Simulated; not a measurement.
A structure of Pd-slab on hBN (a run towards one local minimum of the spacing) (the planes next to the gap being B/N below and Pd above; layers strained to one cell) off equilibrium:

```yaml
crystal:
  lattice:
    - [7.52646, 0.00000, 0.00000]
    - [-3.76323, 6.51810, 0.00000]
    - [0.00000, 0.00000, 27.83800]
  atoms:
    - { symbol: B, position: [0.11111, 0.22222, 0.32330] }
    - { symbol: B, position: [0.11111, 0.55556, 0.32330] }
    - { symbol: B, position: [0.11111, 0.88889, 0.32330] }
    - { symbol: B, position: [0.44444, 0.22222, 0.32330] }
    - { symbol: B, position: [0.44444, 0.55556, 0.32330] }
    - { symbol: B, position: [0.44444, 0.88889, 0.32330] }
    - { symbol: B, position: [0.77778, 0.22222, 0.32330] }
    - { symbol: B, position: [0.77778, 0.55556, 0.32330] }
    - { symbol: B, position: [0.77778, 0.88889, 0.32330] }
    - { symbol: N, position: [0.22222, 0.11111, 0.32330] }
    - { symbol: N, position: [0.22222, 0.44444, 0.32330] }
    - { symbol: N, position: [0.22222, 0.77778, 0.32330] }
    - { symbol: N, position: [0.55556, 0.11111, 0.32330] }
    - { symbol: N, position: [0.55556, 0.44444, 0.32330] }
    - { symbol: N, position: [0.55556, 0.77778, 0.32330] }
    - { symbol: N, position: [0.88889, 0.11111, 0.32330] }
    - { symbol: N, position: [0.88889, 0.44444, 0.32330] }
    - { symbol: N, position: [0.88889, 0.77778, 0.32330] }
    - { symbol: Pd, position: [0.19048, 0.23810, 0.43466] }
    - { symbol: Pd, position: [0.33333, 0.66667, 0.43466] }
    - { symbol: Pd, position: [0.47619, 0.09524, 0.43466] }
    - { symbol: Pd, position: [0.61905, 0.52381, 0.43466] }
    - { symbol: Pd, position: [0.76191, 0.95238, 0.43466] }
    - { symbol: Pd, position: [0.90476, 0.38095, 0.43466] }
    - { symbol: Pd, position: [0.04762, 0.80952, 0.43466] }
    - { symbol: Pd, position: [0.38095, 0.47619, 0.51533] }
    - { symbol: Pd, position: [0.52381, 0.90476, 0.51533] }
    - { symbol: Pd, position: [0.66667, 0.33333, 0.51533] }
    - { symbol: Pd, position: [0.80952, 0.76190, 0.51533] }
    - { symbol: Pd, position: [0.95238, 0.19048, 0.51533] }
    - { symbol: Pd, position: [0.09524, 0.61905, 0.51533] }
    - { symbol: Pd, position: [0.23810, 0.04762, 0.51533] }
    - { symbol: Pd, position: [0.42857, 0.28572, 0.59601] }
    - { symbol: Pd, position: [0.57143, 0.71429, 0.59601] }
    - { symbol: Pd, position: [0.71429, 0.14286, 0.59601] }
    - { symbol: Pd, position: [0.85714, 0.57143, 0.59601] }
    - { symbol: Pd, position: [0.00000, 0.00000, 0.59601] }
    - { symbol: Pd, position: [0.14286, 0.42857, 0.59601] }
    - { symbol: Pd, position: [0.28571, 0.85714, 0.59601] }
    - { symbol: Pd, position: [0.19048, 0.23810, 0.67669] }
    - { symbol: Pd, position: [0.33333, 0.66667, 0.67669] }
    - { symbol: Pd, position: [0.47619, 0.09524, 0.67669] }
    - { symbol: Pd, position: [0.61905, 0.52381, 0.67669] }
    - { symbol: Pd, position: [0.76191, 0.95238, 0.67669] }
    - { symbol: Pd, position: [0.90476, 0.38095, 0.67669] }
    - { symbol: Pd, position: [0.04762, 0.80952, 0.67669] }
```

These are PBE+D3(BJ) (plane waves to 420 eV, PAW) values and carry that method's errors. Scalar-relativistic, without spin–orbit coupling. Its k-point mesh 5×5×1, Fermi–Dirac width 0.05 eV. A dipole correction is on.

### Question
What forces act on the atoms (eV/Å, in the order given)?

### Answer
```
atom      Fx      Fy      Fz
----  ------  ------  ------
B1     0.002   0.005   0.241
B2     0.040   0.024   0.198
B3     0.004  -0.004   0.241
B4    -0.035  -0.024   0.219
B5    -0.041   0.023   0.198
B6     0.001  -0.047   0.198
B7     0.038  -0.019   0.219
B8    -0.003   0.043   0.219
B9    -0.005  -0.001   0.241
N10    0.013   0.022  -0.191
N11    0.009   0.016  -0.202
N12    0.010  -0.016  -0.202
N13   -0.022   0.004  -0.124
N14    0.014   0.017  -0.124
N15   -0.019   0.000  -0.202
N16   -0.025   0.000  -0.191
N17    0.007  -0.021  -0.124
N18    0.012  -0.022  -0.191
Pd19  -0.010  -0.012   0.158
Pd20   0.000   0.000   0.192
Pd21  -0.003  -0.002   0.134
Pd22   0.000   0.003   0.134
Pd23   0.015  -0.002   0.158
Pd24   0.003  -0.001   0.134
Pd25  -0.006   0.014   0.158
Pd26  -0.002   0.002   0.214
Pd27  -0.001  -0.003   0.214
Pd28   0.000   0.000   0.220
Pd29  -0.010  -0.006   0.203
Pd30   0.000   0.011   0.203
Pd31   0.003   0.001   0.214
Pd32   0.010  -0.006   0.203
Pd33   0.000   0.000  -0.218
Pd34   0.001  -0.001  -0.216
Pd35   0.000   0.000  -0.218
Pd36   0.000   0.000  -0.218
Pd37   0.000   0.000  -0.226
Pd38  -0.001  -0.001  -0.216
Pd39   0.000   0.002  -0.216
Pd40  -0.001   0.001  -0.205
Pd41   0.000   0.000  -0.204
Pd42  -0.001   0.000  -0.204
Pd43   0.000   0.001  -0.204
Pd44   0.000  -0.001  -0.205
Pd45   0.001  -0.001  -0.204
Pd46   0.001   0.001  -0.205
```
